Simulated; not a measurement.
A 64-atom cell of Mg on the B site in zinc-blende BN, charge −1, off equilibrium (a step of a relaxation). The numbers are results of PBE, PAW (plane waves to 420 eV), not measurements. 2×2×2 shifted k-points, no spin polarisation. The relaxation began from host sites, with small random moves. Other starts of this defect can end lower.

```
64
Lattice="7.250 0.000 0.000 0.000 0.000 -7.250 0.000 7.250 0.000" Properties=species:S:1:pos:R:3 pbc="T T T"
Mg     0.004     0.009    -0.003
B     -0.026     1.837    -1.837
B      1.839     1.837     0.028
B      1.838    -0.028    -1.836
N      0.909     2.724    -0.909
N      0.909     0.908    -2.724
N      2.726     0.908    -0.907
N      2.724     2.722    -2.721
B      0.006     3.629    -0.004
B      0.039     5.421    -1.837
B      1.838     5.421    -0.037
B      1.819     3.623    -1.816
N      1.061     6.198    -1.059
N      0.913     4.512    -2.747
N      2.748     4.511    -0.912
N      2.748     6.347    -2.745
B      0.006     0.004    -3.631
B      0.042     1.839    -5.421
B      1.819     1.817    -3.623
B      1.841     0.037    -5.421
N      0.913     2.747    -4.510
N      1.065     1.062    -6.196
N      2.748     0.911    -4.511
N      2.749     2.748    -6.346
B      0.005     3.629    -3.629
B     -0.026     5.420    -5.423
B      1.819     5.441    -3.636
B      1.820     3.635    -5.441
N      0.911     6.350    -4.534
N      0.910     4.534    -6.350
N      2.723     4.536    -4.535
N      2.726     6.350    -6.349
B      3.632     0.004    -0.003
B      3.624     1.818    -1.816
B      5.423     1.837    -0.037
B      5.422     0.038    -1.837
N      4.513     2.748    -0.912
N      4.513     0.912    -2.746
N      6.200     1.060    -1.060
N      6.349     2.746    -2.746
B      3.630     3.629    -0.004
B      3.637     5.440    -1.815
B      5.424     5.421     0.029
B      5.442     3.635    -1.817
N      4.537     6.350    -0.907
N      4.538     4.536    -2.722
N      6.351     4.534    -0.909
N      6.351     6.351    -2.725
B      3.630     0.003    -3.629
B      3.637     1.818    -5.442
B      5.442     1.817    -3.635
B      5.421    -0.030    -5.422
N      4.539     2.721    -4.535
N      4.536     0.908    -6.351
N      6.353     0.907    -4.534
N      6.353     2.724    -6.351
B      3.631     3.628    -3.630
B      3.624     5.439    -5.441
B      5.443     5.441    -3.623
B      5.442     3.623    -5.441
N      4.512     6.346    -4.510
N      4.513     4.510    -6.346
N      6.348     4.511    -4.510
N      6.201     6.196    -6.197
```

**Question.** Which atoms (counted from 1) feel the largest forces, and how much energy is released by the end of this relaxation?

**Answer.** 
```csv
atom,Fx,Fy,Fz,size (eV/Å)
N22,-0.31,-0.26,-0.28,0.49
N13,-0.26,0.26,0.28,0.46
N64,0.21,0.26,-0.28,0.43
N39,0.21,-0.21,0.23,0.37
B26,-0.08,-0.09,0.17,0.21
```
Relaxation lowers the energy by 0.013 eV.
